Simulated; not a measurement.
Input for C/BN (001) superlattice on C, mixed-cation interfaces in a 2x1 pattern:

Input:
```yaml
crystal:
  lattice:
    - [5.050934887, 0.0, 0.0]
    - [0.0, 2.525467444, 0.0]
    - [0.0, 0.0, 21.73543293]
  atoms:
    - { symbol: B, position: [0.0, 0.0, 1.0] }
    - { symbol: C, position: [0.5, 0.0, 0.0] }
    - { symbol: C, position: [0.25, 0.0, 0.0410798] }
    - { symbol: C, position: [0.75, 0.0, 0.0410798] }
    - { symbol: C, position: [0.25, 0.5, 0.0821596] }
    - { symbol: C, position: [0.75, 0.5, 0.0821596] }
    - { symbol: C, position: [0.0, 0.5, 0.1232394] }
    - { symbol: C, position: [0.5, 0.5, 0.1232394] }
    - { symbol: C, position: [0.0, 0.0, 0.1643192] }
    - { symbol: C, position: [0.5, 0.0, 0.1643192] }
    - { symbol: C, position: [0.25, 0.0, 0.2053991] }
    - { symbol: C, position: [0.75, 0.0, 0.2053991] }
    - { symbol: C, position: [0.25, 0.5, 0.2464789] }
    - { symbol: C, position: [0.75, 0.5, 0.2464789] }
    - { symbol: C, position: [0.0, 0.5, 0.2875587] }
    - { symbol: C, position: [0.5, 0.5, 0.2875587] }
    - { symbol: C, position: [0.0, 0.0, 0.3286385] }
    - { symbol: C, position: [0.5, 0.0, 0.3286385] }
    - { symbol: C, position: [0.25, 0.0, 0.3697183] }
    - { symbol: C, position: [0.75, 0.0, 0.3697183] }
    - { symbol: C, position: [0.25, 0.5, 0.4107981] }
    - { symbol: C, position: [0.75, 0.5, 0.4107981] }
    - { symbol: C, position: [0.0, 0.5, 0.4518779] }
    - { symbol: C, position: [0.5, 0.5, 0.4518779] }
    - { symbol: B, position: [0.0, 0.0, 0.4929577] }
    - { symbol: C, position: [0.5, 0.0, 0.4929577] }
    - { symbol: N, position: [0.25, 0.0, 0.5352113] }
    - { symbol: N, position: [0.75, 0.0, 0.5352113] }
    - { symbol: B, position: [0.25, 0.5, 0.5774648] }
    - { symbol: B, position: [0.75, 0.5, 0.5774648] }
    - { symbol: N, position: [0.0, 0.5, 0.6197183] }
    - { symbol: N, position: [0.5, 0.5, 0.6197183] }
    - { symbol: B, position: [0.0, 0.0, 0.6619718] }
    - { symbol: B, position: [0.5, 0.0, 0.6619718] }
    - { symbol: N, position: [0.25, 0.0, 0.7042254] }
    - { symbol: N, position: [0.75, 0.0, 0.7042254] }
    - { symbol: B, position: [0.25, 0.5, 0.7464789] }
    - { symbol: B, position: [0.75, 0.5, 0.7464789] }
    - { symbol: N, position: [0.0, 0.5, 0.7887324] }
    - { symbol: N, position: [0.5, 0.5, 0.7887324] }
    - { symbol: B, position: [0.0, 0.0, 0.8309859] }
    - { symbol: B, position: [0.5, 0.0, 0.8309859] }
    - { symbol: N, position: [0.25, 0.0, 0.8732394] }
    - { symbol: N, position: [0.75, 0.0, 0.8732394] }
    - { symbol: B, position: [0.25, 0.5, 0.915493] }
    - { symbol: B, position: [0.75, 0.5, 0.915493] }
    - { symbol: N, position: [0.0, 0.5, 0.9577465] }
    - { symbol: N, position: [0.5, 0.5, 0.9577465] }
basis:
  ecutwfc: 420
  ecutrho_ratio: 4
  xc_grid: 2
kpoints:
  mp_grid: { grid: [5, 9, 1] }
hamiltonian:
  xc: pbe
  dispersion: none
  pseudopotentials: { kind: paw }
scf:
  n_extra_bands: 16
  occupations: { method: fermi_dirac, width: 0.01 }
output:
  forces: true
  stress: true
  eigenstates:
    kpoints:
      - [0, 0, 0]
      - [0, 0, 0.5]
      - [0.5, 0.5, 0]
    e_range: [-4.0, 6.0]
    localisation: true
relax:
  f_tol: 0.025
  max_steps: 80
  cell: { fix: [a, b, angles], stress_tol: 0.1 }
```

These are PBE (plane waves to 420 eV, PAW) values and carry that method's errors. No spin–orbit coupling. Its k-point mesh 5×9×1, Fermi–Dirac width 0.01 eV.

### Question
Write the closing report of this run, without the band table and long remarks, to eight decimals at most.

### Answer
```
SCF converged after 4 iterations
Free energy (F): -12522.422215 eV
Harris-Foulkes:  -12522.422215 eV  (|F-HF|=8.00e-11)
Internal energy: -12522.422215 eV  (E = F + TS)
E sigma→0 (E₀):  -12522.422215 eV
Fermi energy:    14.952283 eV
--- Per-component energies (eV) ---
  E_band       = 740.537981
  E_kinetic    = 4448.768424
  E_local      = -3592.566447  (includes V_loc(G=0)·N_el)
  E_nonlocal   = 1321.141333
  E_hartree    = 920.300333
  E_xc         = -2292.008407
  E_vxc        = -2848.113374  (∫ρ·V_xc dr)
  E_paw        = -4858.954368  (= ΣΔE_a)
  E_vpaw       = -429.293700  (= ΣTr[D̂ρ^β])
  E_aug_tail   = 0.001419  (compensation charges beyond the density's cutoff)
  E_ewald      = -8469.104502
  E_smearing   = 0.000000  (= −TS)
  E_closure    = 0.000000  (closes the sum)
  Σ components = -12522.422215   (vs F -12522.422215, Δ=0.00e0)
--- Forces (eV/Å), atoms counted from 1 ---
  atom   1  B      0.00000000     0.00000000    -0.00120063
  atom   2  C      0.00000000     0.00000000    -0.00062981
  atom   3  C      0.00119521    0.00000000    -0.00017135
  atom   4  C     -0.00119521     0.00000000    -0.00017135
  atom   5  C     -0.00046307     0.00000000    -0.00016547
  atom   6  C      0.00046307    0.00000000    -0.00016547
  atom   7  C      0.00000000    0.00000000     0.00030567
  atom   8  C      0.00000000    0.00000000     0.00043327
  atom   9  C      0.00000000     0.00000000    -0.00003797
  atom  10  C      0.00000000     0.00000000    -0.00005510
  atom  11  C     -0.00001470    0.00000000     0.00018077
  atom  12  C      0.00001470     0.00000000     0.00018077
  atom  13  C     -0.00012845    0.00000000    -0.00008224
  atom  14  C      0.00012845     0.00000000    -0.00008224
  atom  15  C      0.00000000    0.00000000     0.00017509
  atom  16  C      0.00000000    0.00000000     0.00011351
  atom  17  C      0.00000000    0.00000000     0.00001942
  atom  18  C      0.00000000     0.00000000    -0.00023929
  atom  19  C      0.00029592    0.00000000    -0.00007573
  atom  20  C     -0.00029592     0.00000000    -0.00007573
  atom  21  C     -0.00034483     0.00000000     0.00018702
  atom  22  C      0.00034483    0.00000000     0.00018702
  atom  23  C      0.00000000     0.00000000    -0.00000294
  atom  24  C      0.00000000    0.00000000     0.00000537
  atom  25  B      0.00000000    0.00000000     0.00038701
  atom  26  C      0.00000000    0.00000000     0.00008178
  atom  27  N     -0.00021450    0.00000000    -0.00038473
  atom  28  N      0.00021450     0.00000000    -0.00038473
  atom  29  B      0.00058394     0.00000000     0.00001684
  atom  30  B     -0.00058394    0.00000000     0.00001684
  atom  31  N      0.00000000    0.00000000     0.00006229
  atom  32  N      0.00000000    0.00000000     0.00005105
  atom  33  B      0.00000000     0.00000000    -0.00024803
  atom  34  B      0.00000000    0.00000000     0.00011705
  atom  35  N      0.00001894    0.00000000    -0.00007953
  atom  36  N     -0.00001894     0.00000000    -0.00007953
  atom  37  B      0.00011490    0.00000000     0.00011686
  atom  38  B     -0.00011490     0.00000000     0.00011686
  atom  39  N      0.00000000     0.00000000    -0.00026267
  atom  40  N      0.00000000     0.00000000    -0.00041988
  atom  41  B      0.00000000    0.00000000     0.00052533
  atom  42  B      0.00000000     0.00000000    -0.00011975
  atom  43  N     -0.00038357     0.00000000    -0.00031002
  atom  44  N      0.00038357    0.00000000    -0.00031002
  atom  45  B      0.00135628    0.00000000     0.00011170
  atom  46  B     -0.00135628     0.00000000     0.00011170
  atom  47  N      0.00000000    0.00000000     0.00062599
  atom  48  N      0.00000000    0.00000000     0.00162656
  max |Σ_I F_I| component: 1.52e-6 eV/Å
--- Stress (GPa, compression-positive) ---
        8.918833      0.000000      0.000000
       0.000000       8.615896      0.000000
       0.000000      0.000000      -0.044768
  P = ⅓ Tr σ = 5.8300 GPa (58.300 kbar)
--- Relaxed structure (6 steps of the walk, 6 accepted, 1 SCFs on fresh bases) ---
  F+E_penalty+E_count = -12522.42221493 eV   max|allowed force component| = 1.627e-3 eV/Å   (the final SCF, on the basis selected at the relaxed cell)
  cell:  # Å, volume = 276.5586 Å³
    - [5.05093489, 0.0, 0.0]
    - [0.0, 2.52546744, 0.0]
    - [0.0, 0.0, 21.68071314]
  atoms:
    - { symbol: B, position: [0.0, 0.0, 0.99748891] }
    - { symbol: C, position: [0.5, 0.0, 0.00123502] }
    - { symbol: C, position: [0.25366372, 0.0, 0.04050333] }
    - { symbol: C, position: [0.74633628, 0.0, 0.04050333] }
    - { symbol: C, position: [0.25319826, 0.50000000, 0.08176823] }
    - { symbol: C, position: [0.74680174, 0.50000000, 0.08176823] }
    - { symbol: C, position: [0.0, 0.50000000, 0.12232565] }
    - { symbol: C, position: [0.5, 0.50000000, 0.12356855] }
    - { symbol: C, position: [0.0, 0.0, 0.16372368] }
    - { symbol: C, position: [0.5, 0.0, 0.16452262] }
    - { symbol: C, position: [0.24938082, 0.0, 0.20531418] }
    - { symbol: C, position: [0.75061918, 0.0, 0.20531418] }
    - { symbol: C, position: [0.24933900, 0.50000000, 0.24650070] }
    - { symbol: C, position: [0.75066100, 0.50000000, 0.24650070] }
    - { symbol: C, position: [0.0, 0.50000000, 0.28793363] }
    - { symbol: C, position: [0.5, 0.50000000, 0.28743523] }
    - { symbol: C, position: [0.0, 0.0, 0.32922066] }
    - { symbol: C, position: [0.5, 0.0, 0.32854209] }
    - { symbol: C, position: [0.25239497, 0.0, 0.37004024] }
    - { symbol: C, position: [0.74760503, 0.0, 0.37004024] }
    - { symbol: C, position: [0.24938469, 0.50000000, 0.41127673] }
    - { symbol: C, position: [0.75061531, 0.50000000, 0.41127673] }
    - { symbol: C, position: [0.0, 0.50000000, 0.45148022] }
    - { symbol: C, position: [0.5, 0.50000000, 0.45339756] }
    - { symbol: B, position: [0.0, 0.0, 0.49285228] }
    - { symbol: C, position: [0.5, 0.0, 0.49484459] }
    - { symbol: N, position: [0.25812008, 0.0, 0.53653742] }
    - { symbol: N, position: [0.74187992, 0.0, 0.53653742] }
    - { symbol: B, position: [0.25428631, 0.50000000, 0.57817907] }
    - { symbol: B, position: [0.74571369, 0.50000000, 0.57817907] }
    - { symbol: N, position: [0.0, 0.50000000, 0.61923030] }
    - { symbol: N, position: [0.5, 0.50000000, 0.62120893] }
    - { symbol: B, position: [0.0, 0.0, 0.66182802] }
    - { symbol: B, position: [0.5, 0.0, 0.66282284] }
    - { symbol: N, position: [0.24892721, 0.0, 0.70435385] }
    - { symbol: N, position: [0.75107279, 0.0, 0.70435385] }
    - { symbol: B, position: [0.24931684, 0.50000000, 0.74645098] }
    - { symbol: B, position: [0.75068316, 0.50000000, 0.74645098] }
    - { symbol: N, position: [0.0, 0.50000000, 0.78877127] }
    - { symbol: N, position: [0.5, 0.50000000, 0.78818580] }
    - { symbol: B, position: [0.0, 0.0, 0.83085144] }
    - { symbol: B, position: [0.5, 0.0, 0.83030387] }
    - { symbol: N, position: [0.25255136, 0.0, 0.87260391] }
    - { symbol: N, position: [0.74744864, 0.0, 0.87260391] }
    - { symbol: B, position: [0.24640763, 0.50000000, 0.91468859] }
    - { symbol: B, position: [0.75359237, 0.50000000, 0.91468859] }
    - { symbol: N, position: [0.0, 0.50000000, 0.95457443] }
    - { symbol: N, position: [0.5, 0.50000000, 0.95820373] }
```

Cost: about 4 core-minutes (a rough figure).
